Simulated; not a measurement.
A structure of (AlN)6/(VN)6 rock salt (001) superlattice on AlN (AlN held in this type, which need not be the stable form) off equilibrium:

```yaml
crystal:
  lattice:
    - [2.87831, 0.00000, 0.00000]
    - [0.00000, 2.87831, 0.00000]
    - [0.00000, 0.00000, 24.72917]
  atoms:
    - { symbol: Al, position: [0.00000, 0.00000, 0.00000] }
    - { symbol: N, position: [0.50000, 0.50000, 0.00000] }
    - { symbol: Al, position: [0.50000, 0.50000, 0.08230] }
    - { symbol: N, position: [0.00000, 0.00000, 0.08230] }
    - { symbol: Al, position: [0.00000, 0.00000, 0.16460] }
    - { symbol: N, position: [0.50000, 0.50000, 0.16460] }
    - { symbol: Al, position: [0.50000, 0.50000, 0.24691] }
    - { symbol: N, position: [0.00000, 0.00000, 0.24691] }
    - { symbol: Al, position: [0.00000, 0.00000, 0.32921] }
    - { symbol: N, position: [0.50000, 0.50000, 0.32921] }
    - { symbol: Al, position: [0.50000, 0.50000, 0.41151] }
    - { symbol: N, position: [0.00000, 0.00000, 0.41151] }
    - { symbol: V, position: [0.00000, 0.00000, 0.49484] }
    - { symbol: N, position: [0.50000, 0.50000, 0.49484] }
    - { symbol: V, position: [0.50000, 0.50000, 0.57921] }
    - { symbol: N, position: [0.00000, 0.00000, 0.57921] }
    - { symbol: V, position: [0.00000, 0.00000, 0.66357] }
    - { symbol: N, position: [0.50000, 0.50000, 0.66357] }
    - { symbol: V, position: [0.50000, 0.50000, 0.74794] }
    - { symbol: N, position: [0.00000, 0.00000, 0.74794] }
    - { symbol: V, position: [0.00000, 0.00000, 0.83230] }
    - { symbol: N, position: [0.50000, 0.50000, 0.83230] }
    - { symbol: V, position: [0.50000, 0.50000, 0.91667] }
    - { symbol: N, position: [0.00000, 0.00000, 0.91667] }
```

Calculation: PBE (plane waves to 420 eV, PAW). Spin–orbit coupling is left out; the runs are not spin-polarised. Its k-point mesh 13×13×2, Fermi–Dirac width 0.05 eV.

What forces act on the atoms (eV/Å, in the order given), and what is the pressure?


| atom | Fx | Fy | Fz |
|---|---|---|---|
| Al1 | 0.000 | 0.000 | -0.212 |
| N2 | 0.000 | 0.000 | 0.970 |
| Al3 | 0.000 | 0.000 | -0.015 |
| N4 | 0.000 | 0.000 | 0.037 |
| Al5 | 0.000 | 0.000 | 0.003 |
| N6 | 0.000 | 0.000 | 0.003 |
| Al7 | 0.000 | 0.000 | -0.003 |
| N8 | 0.000 | 0.000 | -0.003 |
| Al9 | 0.000 | 0.000 | 0.015 |
| N10 | 0.000 | 0.000 | -0.037 |
| Al11 | 0.000 | 0.000 | 0.212 |
| N12 | 0.000 | 0.000 | -0.970 |
| V13 | 0.000 | 0.000 | 2.623 |
| N14 | 0.000 | 0.000 | -1.272 |
| V15 | 0.000 | 0.000 | -0.684 |
| N16 | 0.000 | 0.000 | 0.322 |
| V17 | 0.000 | 0.000 | 0.214 |
| N18 | 0.000 | 0.000 | -0.023 |
| V19 | 0.000 | 0.000 | -0.214 |
| N20 | 0.000 | 0.000 | 0.023 |
| V21 | 0.000 | 0.000 | 0.684 |
| N22 | 0.000 | 0.000 | -0.322 |
| V23 | 0.000 | 0.000 | -2.623 |
| N24 | 0.000 | 0.000 | 1.272 |

Pressure: 2.18 GPa.
